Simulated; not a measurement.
A periodic model of amorphous alumina (Al₃₂O₄₈):

```yaml
crystal:
  lattice:
    - [9.49770, -0.06685, 0.01207]
    - [-0.06685, 9.73749, 0.00035]
    - [0.01207, 0.00035, 9.86266]
  atoms:
    - { symbol: Al, position: [0.83765, 0.48182, 0.97758] }
    - { symbol: Al, position: [0.30774, 0.91470, 0.58183] }
    - { symbol: Al, position: [0.83716, 0.91291, 0.93960] }
    - { symbol: Al, position: [0.99976, 0.71230, 0.19872] }
    - { symbol: Al, position: [0.01473, 0.74842, 0.52967] }
    - { symbol: Al, position: [0.50953, 0.35114, 0.38610] }
    - { symbol: Al, position: [0.49320, 0.11949, 0.17677] }
    - { symbol: Al, position: [0.42420, 0.23034, 0.88355] }
    - { symbol: Al, position: [0.17768, 0.91737, 0.30511] }
    - { symbol: Al, position: [0.29334, 0.19773, 0.44564] }
    - { symbol: Al, position: [0.03000, 0.20132, 0.26576] }
    - { symbol: Al, position: [0.00331, 0.45777, 0.71815] }
    - { symbol: Al, position: [0.07147, 0.21195, 0.98888] }
    - { symbol: Al, position: [0.80808, 0.43425, 0.28646] }
    - { symbol: Al, position: [0.80976, 0.99934, 0.22965] }
    - { symbol: Al, position: [0.62120, 0.47650, 0.81499] }
    - { symbol: Al, position: [0.60395, 0.98622, 0.72590] }
    - { symbol: Al, position: [0.73773, 0.73754, 0.40360] }
    - { symbol: Al, position: [0.25272, 0.43979, 0.21801] }
    - { symbol: Al, position: [0.78604, 0.71756, 0.74093] }
    - { symbol: Al, position: [0.33858, 0.43221, 0.65711] }
    - { symbol: Al, position: [0.12282, 0.51358, 0.97564] }
    - { symbol: Al, position: [0.49318, 0.68805, 0.59039] }
    - { symbol: Al, position: [0.80879, 0.21783, 0.49677] }
    - { symbol: Al, position: [0.47857, 0.55226, 0.09173] }
    - { symbol: Al, position: [0.16408, 0.17684, 0.73246] }
    - { symbol: Al, position: [0.82975, 0.18989, 0.77060] }
    - { symbol: Al, position: [0.08505, 0.47233, 0.42014] }
    - { symbol: Al, position: [0.70371, 0.22189, 0.02769] }
    - { symbol: Al, position: [0.49031, 0.82491, 0.29765] }
    - { symbol: Al, position: [0.13003, 0.76789, 0.80755] }
    - { symbol: Al, position: [0.32248, 0.83204, 0.06166] }
    - { symbol: O, position: [0.02226, 0.82047, 0.36539] }
    - { symbol: O, position: [0.72498, 0.32588, 0.86695] }
    - { symbol: O, position: [0.96766, 0.11880, 0.11406] }
    - { symbol: O, position: [0.62048, 0.61346, 0.69461] }
    - { symbol: O, position: [0.69334, 0.34747, 0.40614] }
    - { symbol: O, position: [0.48617, 0.09364, 0.79756] }
    - { symbol: O, position: [0.14811, 0.82715, 0.63231] }
    - { symbol: O, position: [0.50620, 0.24249, 0.04282] }
    - { symbol: O, position: [0.86614, 0.86088, 0.11453] }
    - { symbol: O, position: [0.16744, 0.35118, 0.67357] }
    - { symbol: O, position: [0.02310, 0.56600, 0.55811] }
    - { symbol: O, position: [0.77079, 0.08520, 0.91837] }
    - { symbol: O, position: [0.88032, 0.10606, 0.36757] }
    - { symbol: O, position: [0.15975, 0.82446, 0.15147] }
    - { symbol: O, position: [0.13117, 0.57539, 0.27926] }
    - { symbol: O, position: [0.73085, 0.10151, 0.63265] }
    - { symbol: O, position: [0.48112, 0.86986, 0.63161] }
    - { symbol: O, position: [0.12785, 0.58523, 0.81136] }
    - { symbol: O, position: [0.24135, 0.19669, 0.89847] }
    - { symbol: O, position: [0.25404, 0.09072, 0.59649] }
    - { symbol: O, position: [0.89194, 0.31184, 0.63764] }
    - { symbol: O, position: [0.67693, 0.10721, 0.16838] }
    - { symbol: O, position: [0.78720, 0.37059, 0.12022] }
    - { symbol: O, position: [0.69358, 0.85494, 0.82231] }
    - { symbol: O, position: [0.16727, 0.09577, 0.33828] }
    - { symbol: O, position: [0.00411, 0.37606, 0.91532] }
    - { symbol: O, position: [0.94911, 0.81201, 0.83106] }
    - { symbol: O, position: [0.97439, 0.59346, 0.05750] }
    - { symbol: O, position: [0.33837, 0.59812, 0.59935] }
    - { symbol: O, position: [0.83109, 0.61650, 0.30161] }
    - { symbol: O, position: [0.27550, 0.82958, 0.89403] }
    - { symbol: O, position: [0.95569, 0.35254, 0.35898] }
    - { symbol: O, position: [0.44538, 0.18396, 0.33452] }
    - { symbol: O, position: [0.44752, 0.39740, 0.80339] }
    - { symbol: O, position: [0.33090, 0.87212, 0.40391] }
    - { symbol: O, position: [0.14295, 0.30808, 0.14053] }
    - { symbol: O, position: [0.00657, 0.12755, 0.81278] }
    - { symbol: O, position: [0.29384, 0.51661, 0.04774] }
    - { symbol: O, position: [0.22336, 0.35876, 0.38794] }
    - { symbol: O, position: [0.62946, 0.54684, 0.98444] }
    - { symbol: O, position: [0.67638, 0.88663, 0.31759] }
    - { symbol: O, position: [0.42518, 0.32110, 0.54206] }
    - { symbol: O, position: [0.45045, 0.45346, 0.24633] }
    - { symbol: O, position: [0.40522, 0.96371, 0.16393] }
    - { symbol: O, position: [0.84307, 0.55048, 0.80090] }
    - { symbol: O, position: [0.55726, 0.68771, 0.42075] }
    - { symbol: O, position: [0.82885, 0.76279, 0.56391] }
    - { symbol: O, position: [0.45249, 0.72272, 0.14634] }
```

Methods: PBE, scalar-relativistic without spin-orbit coupling; r2SCAN, scalar-relativistic without spin-orbit coupling. Neutral PBE cell, which sets geometry, pressure and energy: sampling: a 2×2×2 Γ-centred mesh; Fermi-Dirac width 0.02 eV; no spin polarisation.

It comes from a melt-quench run on a machine-learned potential (CHGNet), relaxed afterwards by DFT. O atoms were pushed apart during the dynamics, to hinder bonds among them. The hot cell started wider than the set density and was brought back towards it in steps. It is the lowest in DFT energy of 2 quenches. It is a model cell: composition and starting density were chosen by hand, and all elements were melted together. No dispersion term was used. A short ab initio anneal came between quench and relaxation. The quench was far faster than any real one, so the model tends to hold more defects than a real film. One small periodic cell is one sample of the glass; other quenches scatter about these values. Volume and shape were free in the relaxation.

Problem. Give the pressure, the energy against reference phases and the spacing of the highest filled and lowest empty levels.

Solution. 
Pressure on a 2×2×2 Γ-centred mesh: 0.04 GPa
Largest force and stress component on that mesh (the relaxation ran on the zone centre alone): 0.02 eV/Å and 0.1 GPa
Energy relative to corundum (lowest mix at this level among the phases computed, not always the ambient ones): 0.142 eV/atom
Level gap on a 2×2×2 Γ-centred mesh (PBE): 3.53 eV
Level gap at the zone centre (PBE): 3.53 eV
Level gap at the zone centre (r2SCAN): 4.16 eV
Distance between the nearest levels spread over more than a fifth of the atoms or a third of the atoms of their main element (six at least) (PBE, zone centre): 4.13 eV

Problem. At PBE and the zone centre, how localised are the states just below and above the Fermi level (participation number: the atoms over which a state spreads)?

Solution. The highest filled state is spread over 2.9 atoms' worth, largest on O38, with weights by element (charge in smoothed Voronoi cells) O 0.95, Al 0.05. The lowest empty state is spread over 73.4 atoms' worth, largest on Al14, with weights by element (charge in smoothed Voronoi cells) O 0.60, Al 0.40.

At PBE the levels at the filled edge of the gap are localised (band-tail or defect states), and the nearest spread-out levels lie 4.1 eV apart at the zone centre.

Neighbours within Al-Al 2.66 Å, Al-O 2.38 Å, O-O 1.58 Å count as bonded. Two cations that share two anions don't count as bonded, nor two that share one unless they lie closer than Al-Al 2.59 Å.
